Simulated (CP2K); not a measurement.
A self-consistent single point of a (100) slab of LiI (cut from a parent of space group no. 225; 4 atoms in the cell) with CP2K.

Method of the run: PBE, GPW, DZVP-MOLOPT-SR-GTH basis, GTH-PBE potentials (GTH_POTENTIALS) run with CP2K.

The change in words: vacuum of 10 angstrom (first run: 14 Å); SURFACE_DIPOLE_CORRECTION: default → T. Reference geometry:
```
CELL_PARAMETERS angstrom
      4.27807     0.00000     0.00000
     -4.27807     4.27807     0.00000
      0.00000     0.00000    17.02501
ATOMIC_POSITIONS crystal
  I  0.00000 0.00000 0.41116
  I  0.00000 0.50000 0.58884
  Li 0.00000 0.00000 0.58884
  Li 0.00000 0.50000 0.41116
```

Reference input (self-consistent single point, DFT PBE, GPW, DZVP-MOLOPT-SR-GTH basis, GTH-PBE potentials (GTH_POTENTIALS)): CUTOFF = 400 Ry; REL_CUTOFF = 50 Ry; SMEAR/METHOD = FERMI_DIRAC; ELECTRONIC_TEMPERATURE = 580.23 K; KPOINTS/SCHEME = MONKHORST-PACK 4 4 1; GAMMA_CENTERED = T; XC_FUNCTIONAL = PBE; I/BASIS_SET = DZVP-MOLOPT-SR-GTH; I/POTENTIAL = GTH-PBE-q7; Li/BASIS_SET = DZVP-MOLOPT-SR-GTH; Li/POTENTIAL = GTH-PBE-q3; METHOD = GPW. This run's input differs from it in these lines:

```diff
@@ -11,2 +11,4 @@
     POTENTIAL_FILE_NAME GTH_POTENTIALS
+    SURFACE_DIPOLE_CORRECTION T
+    SURF_DIP_DIR Z
     &QS
@@ -66,3 +68,3 @@
       B -4.27806700 4.27806700 0.00000000
-      C 0.00000000 0.00000000 17.02501300
+      C 0.00000000 0.00000000 13.02500400
       PERIODIC XYZ
@@ -70,6 +72,6 @@
     &COORD
-      I        0.00000000     0.00000000     7.00000435
-      I       -2.13903350     2.13903350    10.02500865
-      Li       0.00000000     0.00000000    10.02500865
-      Li      -2.13903350     2.13903350     7.00000435
+      I        0.00000000     0.00000000     4.99999946
+      I        2.13903350     2.13903350     8.02500454
+      Li       0.00000000     0.00000000     8.02500454
+      Li       2.13903350     2.13903350     4.99999946
     &END COORD
```

Output (repeated stretches shortened):

```
 SCF WAVEFUNCTION OPTIMIZATION

  Step     Update method      Time    Convergence         Total energy    Change
     1 NoMix/Diag. 0.30E+00      -     1.91920777       -38.0073035751 -3.80E+01
     2 Broy./Diag. 0.30E+00      -     0.00882239       -37.7135113054  2.94E-01
     3 Broy./Diag. 0.30E+00      -     0.04929679       -37.7892982324 -7.58E-02
     4 Broy./Diag. 0.30E+00      -     0.00992105       -37.9835425542 -1.94E-01
     5 Broy./Diag. 0.30E+00      -     0.01153116       -38.0453497726 -6.18E-02
     6 Broy./Diag. 0.30E+00      -     0.00472108       -38.0685037627 -2.32E-02
   [... 21 lines left out ...]
    28 Broy./Diag. 0.30E+00      -     0.00000729       -38.0440559154 -1.44E-05
    29 Broy./Diag. 0.30E+00      -     0.00000243       -38.0440585022 -2.59E-06
    30 Broy./Diag. 0.30E+00      -     0.00000911       -38.0440590858 -5.84E-07
    31 Broy./Diag. 0.30E+00      -     0.00000081       -38.0440630353 -3.95E-06
  *** SCF run converged in    31 steps ***

  Total dipole moment perpendicular to
  the slab [electrons-Angstroem]:              -0.0000177735

  Overlap energy of the core charge distribution:               0.00000000000000
  Self energy of the core charge distribution:                -62.06085419025319
  Core Hamiltonian energy:                                     10.50760206592748
  Hartree energy:                                              21.73328064260188
  Exchange-correlation energy:                                 -8.22409155361004
  Electronic entropic energy:                                  -0.00000000000000
  Fermi energy:                                                 0.00231312594953

  Total energy:                                               -38.04406303533386
   [... lines left out ...]

 STRESS| Analytical stress tensor [bar]
 STRESS|                        x                   y                   z
 STRESS|      x       -5.58927522033E+03  -1.00150684343E+01  -4.97452638863E-09
 STRESS|      y       -1.00150684343E+01  -5.59952111872E+03  -8.63029699625E-10
 STRESS|      z       -4.97452638863E-09  -8.63029699625E-10  -2.38267664226E+03
 STRESS| 1/3 Trace                                            -4.52382432710E+03
```

The run converged in 31 iterations. Against the reference run the free energy stays essentially unchanged (within 1 meV/atom), the largest force moves little (0.304 to 0.298 eV/Å) and the gap on the mesh goes from 4.115 to 4.104 eV.

The starting cell has typed, rounded lattice constants, without a prior relaxation at this level. The slab is cut from that crystal, and its faces are unrelaxed. Its lattice was rescaled by up to half a per cent. Spin-orbit coupling is off. Spin polarisation is off, though cut faces can carry moments; a gap of a slab can lie between surface states. Values carry the incompleteness of an atom-centred basis.

Cost on one core of a shared machine: roughly 40 s.
